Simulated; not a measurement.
CdSe (P6_3mc), PBEsol with spin-orbit coupling, rigid bands. Condition of this run: spin-orbit coupling switched on. Band gap 0.42 eV, N_c = 3.43e17 cm⁻³ and N_v = 2.17e19 cm⁻³ at 300 K, conductivity masses along x (a = (4.30, 0.00, 0.00) Å; b = (-2.15, 3.73, 0.00) Å; c = (0.00, 0.00, 7.02) Å) of 0.0645 mₑ (electrons) and 0.872 mₑ (holes). Take k_BT = 0.02585 eV.

Q: Find the intrinsic carrier density and the intrinsic Fermi level.

A: n_i = √(N_c N_v) exp(−E_g/2k_BT) = 2.73e18 × exp(−8.12) = 8.1e14 cm⁻³. The level lies (k_BT/2) ln(N_v/N_c) = 54 meV from mid-gap (positive towards the conduction band). Each 0.1 eV added to the gap lowers n_i by a factor of 6.9.

Q: What thermal injection velocity √(2k_BT/πm) limits a ballistic channel along the direction named?

A: 2.12e7 cm/s for electrons and 5.76e6 cm/s for holes, a ratio of √(m_h/m_e) = 3.68, for dilute carriers.

Q: A film of it is 8 nm thick, with its normal along the direction named. Estimate the confinement energies in an infinite well.

A: ħ²π²/(2m t²) = 0.376 eV·nm²/(m/mₑ × t²) gives 91.1 meV for electrons and 6.74 meV for holes, so the gap would widen to about 0.52 eV. Finite barriers and nonparabolic bands lower this, and with several valleys or bands the heaviest mass along the normal sets the lowest level, not this average.

Rigid bands with the computed gap; masses take one relaxation time for all states.
